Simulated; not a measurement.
We consider cubic perovskite BaZrO3, described by HSE06 (plane waves, PAW).

Settings: plane-wave cutoff 460 eV, 6×6×6 k mesh, Fermi–Dirac smearing 0.01 eV, scalar-relativistic PAW data made under PBE.

Cell (relaxed at this level):

```yaml
crystal:
  lattice:
    - [4.19203, 0.00000, 0.00000]
    - [0.00000, 4.19203, 0.00000]
    - [0.00000, 0.00000, 4.19203]
  atoms:
    - { symbol: Ba, position: [0.00000, 0.00000, 0.00000] }
    - { symbol: Zr, position: [0.50000, 0.50000, 0.50000] }
    - { symbol: O, position: [0.50000, 0.00000, 0.50000] }
    - { symbol: O, position: [0.00000, 0.50000, 0.50000] }
    - { symbol: O, position: [0.50000, 0.50000, 0.00000] }
```

Give the computed bulk modulus, band gap, smallest direct gap on the k points sampled and pressure derivative B′ of the bulk modulus.


* **bulk modulus**: 165 GPa
* **band gap**: 4.72 eV (on the SCF k mesh)
* **smallest direct gap on the k points sampled**: 4.98 eV
* **pressure derivative B′ of the bulk modulus**: 4.4

Measured, for comparison: band gap 5.3 eV (temperature not stated, not corrected to a static lattice, first of three measured values (5.3, 4.86, 4.8); as tabulated in Lindman et al. (2015), arXiv:1503.06612); bulk modulus 189 GPa (temperature not stated, not corrected to a static lattice; as tabulated in Sepliarsky et al. (2023), arXiv:2212.03924). Computed (rounded) less measured: bulk modulus -13 %.

Spin–orbit coupling is not included.
